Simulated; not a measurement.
## 1T (CdI2-type) CaI₂

The numbers are results of rVV10 (PAW), not measurements.

Cell: relaxed at this level.

```yaml
interlayer_binding_energy: 14.1 meV/Å²
layer_repeat_distance: 6.905 Å
```

Spin–orbit coupling is not included.

The computed numbers hold no vibrational or temperature effects.

Computing time: around 2.7 core-minutes (rough).
